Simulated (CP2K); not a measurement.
Worked example: self-consistent single point of Ba2Bi3O7 (Pmm2, 12 atoms in the cell) in CP2K.

Computed with LDA (Pade form), GPW, DZVP-MOLOPT-SR-GTH basis, GTH-PADE potentials (GTH_POTENTIALS) in CP2K.

```xyz
12
Lattice="4.3710 0.0000 0.0000 0.0000 12.3588 0.0000 0.0000 0.0000 4.3925" Properties=species:S:1:pos:R:3 pbc="T T T"
Ba     0.0000     2.5599     2.3018
Ba     0.0000     9.7989     2.3018
Bi     2.1855     4.4997     0.0747
Bi     2.1855     7.8591     0.0747
Bi     2.1855     0.0000     0.0728
O      0.0000     0.0000     3.6835
O      2.1855     4.1518     2.2686
O      2.1855     8.2070     2.2686
O      0.0000     4.1816     0.0616
O      0.0000     8.1772     0.0616
O      2.1855     2.2444     0.1022
O      2.1855    10.1144     0.1022
```

Reference input (self-consistent single point, DFT LDA (Pade form), GPW, DZVP-MOLOPT-SR-GTH basis, GTH-PADE potentials (GTH_POTENTIALS)): CUTOFF = 500 Ry; REL_CUTOFF = 50 Ry; SMEAR/METHOD = METHFESSEL_PAXTON; SIGMA = 0.136 eV; KPOINTS/SCHEME = MONKHORST-PACK 8 3 8; GAMMA_CENTERED = T; XC_FUNCTIONAL = PADE; Ba/BASIS_SET = DZVP-MOLOPT-SR-GTH-q10; Ba/POTENTIAL = GTH-PADE-q10; Bi/BASIS_SET = DZVP-MOLOPT-SR-GTH-q5; Bi/POTENTIAL = GTH-PADE-q5; O/BASIS_SET = DZVP-MOLOPT-SR-GTH-q6. This run's input differs from it in these lines:

```diff
@@ -17,3 +17,3 @@
       CUTOFF 500
-      REL_CUTOFF 50
+      REL_CUTOFF 10
       NGRIDS 5
```

Log, with long lists cut:

```
 SCF WAVEFUNCTION OPTIMIZATION

  Step     Update method      Time    Convergence         Total energy    Change
     1 NoMix/Diag. 0.30E+00      -    89.75076048      -181.1747378290 -1.81E+02
     2 Broy./Diag. 0.30E+00      -     5.37276814      -172.8340800152  8.34E+00
     3 Broy./Diag. 0.30E+00      -    80.76456974      -183.1479689427 -1.03E+01
     4 Broy./Diag. 0.30E+00      -    45.04913038      -183.2389759815 -9.10E-02
     5 Broy./Diag. 0.30E+00      -    12.24641057      -183.9914733839 -7.52E-01
     6 Broy./Diag. 0.30E+00      -     5.75706276      -183.6794704054  3.12E-01
   [... 90 lines left out ...]
    97 Broy./Diag. 0.30E+00      -     1.73483027      -183.2917060773 -7.84E-03
    98 Broy./Diag. 0.30E+00      -     0.11804603      -183.2734999667  1.82E-02
    99 Broy./Diag. 0.30E+00      -     0.16115972      -183.2656422627  7.86E-03
   100 Broy./Diag. 0.30E+00      -     1.97928289      -183.2928404801 -2.72E-02
  Leaving inner SCF loop after reaching   100 steps.

  Overlap energy of the core charge distribution:               0.00000001112602
  Self energy of the core charge distribution:               -426.53357963837510
  Core Hamiltonian energy:                                    108.75774202726012
  Hartree energy:                                             176.29932964578387
   [... lines left out ...]
  Fermi energy:                                                 0.14294262450287
  Total energy:                                              -183.29284048009379
   [... lines left out ...]
 *  /   \                                                                      *
 * [ABORT]                                                                     *
 *  \___/     SCF run NOT converged. To continue the calculation regardless,   *
 *    |             please set the keyword IGNORE_CONVERGENCE_FAILURE.         *
 *  O/|                                                                        *
 * /| |                                                                        *
 * / \                                                            qs_scf.F:702 *
 *******************************************************************************

 ===== Routine Calling Stack =====

            4 scf_env_do_scf
            3 qs_energies
            2 qs_forces
            1 CP2K
Abort(1) on node 0 (rank 0 in comm 0): application called MPI_Abort(MPI_COMM_WORLD, 1) - process 0
```

The run ended unconverged after 100 iterations. 

The starting cell comes from a database of computed structures (which also holds hypothetical and non-ambient phases and stackings), without a prior relaxation at this level. Values carry the incompleteness of an atom-centred basis.

Cost on one core of a shared machine: roughly 6 min.
